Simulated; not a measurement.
# What biaxial strain +0.50 %, plane normal [001], relaxed out of plane does to PbSe

Base system: PbSe in the rock salt structure (space group Fm-3m, No. 225; a = 6.2178 Å). Axes: x, y, z lie along the cube axes.

Modification: tensile biaxial strain of 0.50 % in the plane normal to [001], as in epitaxy on a mismatched substrate; the out-of-plane cell vector and the atoms relax.

The values are results of PBE/PAW, spin-orbit coupling left out, not measurements. k-mesh 9×9×9 (Γ-centred); smearing 0.05 eV (Fermi–Dirac).

The volume per atom increases by 0.267 Å³, from 30.05 Å³ to 30.31 Å³ and the space group becomes I4/mmm (No. 139) (base: Fm-3m (No. 225)). The shortest interatomic distance falls by 0.004 Å to 3.105 Å and the energy rises by 0.6 meV/atom. The pressure (mean of the normal stresses, compression positive) drops by 0.40 GPa (-0.01 GPa → -0.41 GPa) and the band gap rises by 0.024 eV to 0.46 eV. The gap character amounts to direct at N and the electron mass goes from 0.15 mₑ along k, 0.12 mₑ across (at L) to 0.16 mₑ along k, 0.12 mₑ across (at L). The valley order (the lowest conduction-band minima on the path, energy above the VBM, named in the base's zone) goes from L along ⟨111⟩ 0.43 eV; a point along ⟨110⟩, about 0.6 Å⁻¹ from Γ 1.22 eV to L along [1-1-1] 0.46 eV; a point along [1-10], about 0.6 Å⁻¹ from Γ 1.24 eV; a point along [100], about 0.4 Å⁻¹ from Γ 1.95 eV and the out-of-plane strain comes out as -0.11 %. The mean in-plane stress (compression positive) is -0.6 GPa.

Spin-orbit coupling, missing from the scalar runs, can matter with Pb. Masses are band curvatures over ±0.01 Å⁻¹ around the edge. Along k means along the line from Γ to the band edge. Whether these cells are dynamically stable was not tested. k-point labels follow each cell's own Brillouin zone.
